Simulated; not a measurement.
Defect calculation: N on the O site + O vacancy in monoclinic HfO2

The numbers are results of PBE, PAW (plane waves to 420 eV), not measurements. The supercell holds 96 host sites (2×2×2 repeats of the unit cell), with a 2×2×2 shifted k-point sampling for the final energies. Sites at the start: the O(1,3-fold) site; O(1,3-fold) 2.58 Å away. Energies of charged states are corrected for periodic images (point charge plus alignment at distant sites). Dielectric constants: PBE linear response of the host. Host gap at this level: 4.04 eV. Finite-size and sampling errors can reach tenths of an eV here. The semilocal functional narrows the gap, so deep levels can fall outside it. Spin–orbit coupling is left out, which matters for these heavy elements. Each state is the lowest found from its start.

Formation energies E_f are given with the Fermi level at the valence-band maximum. Chemical conditions: Hf-rich (Δμ(O) = -5.19 eV, Δμ(N) = -3.31 eV, bounded by rock-salt HfN; only phases computed here count, gases as isolated molecules at 0 K). Reference phases: N: N2 molecule in a box, O: O2 molecule in a box.

The name describes the start; the neighbours show where the atoms ended.

Charges from +1 to 0 were run; one beyond them could lie lower near a band edge.

```csv
charge,moment (μB),point group,largest move off a lattice site (Å),neighbours of the last N atom of the defect at the end (Å),image correction with alignment (eV),"E_f, Hf-rich (eV)"
+1,not spin-polarised,C1,0.40,"Hf 2.01, Hf 2.06, Hf 2.07",0.00,-0.60
0,1.0,C1,0.17,"Hf 2.02, Hf 2.03, Hf 2.06, O 2.63",0.00,2.38
```

Point groups are those of the whole cell at tolerances of 0.03 and 0.1 Å ("near" where only the looser one holds); none is given for unsettled states.

Transition levels above the valence-band maximum: ε(+1/0) = 2.98 eV. On the lower envelope of the bound states, inside the gap: (+1/0) at 2.98 eV.

Flagged in the runs: a host whose relaxation on this sampling wasn't shown to rest, a strain field that reaches the edge of the cell.

All states together cost roughly 2.2 core-hours.
